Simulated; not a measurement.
The reference is Ag in the fcc (Cu type) structure (space group Fm-3m, No. 225; a = 4.148 Å; relaxed with 0.1 eV smearing). Axes: x, y, z lie along the cube axes.

Calculations: PBE, no spin-orbit coupling.

Modification: biaxial strain +0.50 %, plane normal [001], relaxed out of plane (Cartesian); in-plane vectors clamped, the third vector and the atoms free.

Problem. What does the calculation give for the in-plane stress and out-of-plane strain after the change?

Solution. The mean in-plane stress (compression positive) is -0.3 GPa; the out-of-plane strain is -0.75 %.

Stability against distortions was not tested.
